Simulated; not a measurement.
A set of cells, compared by their band gap.

Cell A: GaAs (zinc blende, F-43m), 2 atoms in the cell, k-point mesh 10×10×10 on the run's own vectors.
```yaml
crystal:
  lattice:
    - [0.00000, 2.87341, 2.87341]
    - [2.87341, 0.00000, 2.87341]
    - [2.87341, 2.87341, 0.00000]
  atoms:
    - { symbol: Ga, position: [0.00000, 0.00000, 0.00000] }
    - { symbol: As, position: [0.25000, 0.25000, 0.25000] }
```

Cell B: GaAs (wurtzite, P6₃mc), 4 atoms in the cell; this is a cell whose start was taken from, or built on, an entry of a structure database, and that this text hasn't matched to a measured one, k-point mesh 12×12×6 on the run's own vectors.
```xyz
4
Lattice="4.0496 0.0000 0.0000 -2.0248 3.5071 0.0000 0.0000 0.0000 6.6739" Properties=species:S:1:pos:R:3 pbc="T T T"
Ga     0.0000     2.3380     6.6733
Ga     2.0248     1.1690     3.3364
As     0.0000     2.3380     2.4966
As     2.0248     1.1690     5.8335
```

Cell C: GaAs (rock salt, Fm-3m), 2 atoms in the cell; this is a structure built by hand that this text hasn't matched to a measured one, k-point mesh 12×12×12 on the run's own vectors.
```
CELL_PARAMETERS angstrom
      0.00000     2.69703     2.69703
      2.69703     0.00000     2.69703
      2.69703     2.69703     0.00000
ATOMIC_POSITIONS crystal
  Ga 0.00000 0.00000 0.00000
  As 0.50000 0.50000 0.50000
```

All numbers come from an electronic-structure code, plane waves with PAW, its PAW set soft_1, cutoff 500 eV. The structures are at rest with PBE; other levels are single points on them. Neutral cells; Fermi-Dirac smearing of at most 0.05 eV in the solids, energies taken to zero width. The lattices are those relaxed with PBE, so at other levels the solids can be strained. Spin-orbit coupling is left out. A dispersion term ran beside these levels; it doesn't touch the electrons. Gaps are highest filled to lowest empty Kohn-Sham level on the run's k-point mesh, states of defects and surfaces included; edges off the mesh make the true gap smaller, and under 0.08 eV counts as none; a gap is called direct where the least direct separation is within 0.02 eV of it.

### Question
What does r2SCAN give for the band gap of each cell (eV)?

### Answer
```
cell         r2SCAN
----  -------------
A     0.63 (direct)
B     0.65 (direct)
C              none
```

With r2SCAN the value is lowest for C and highest for B.
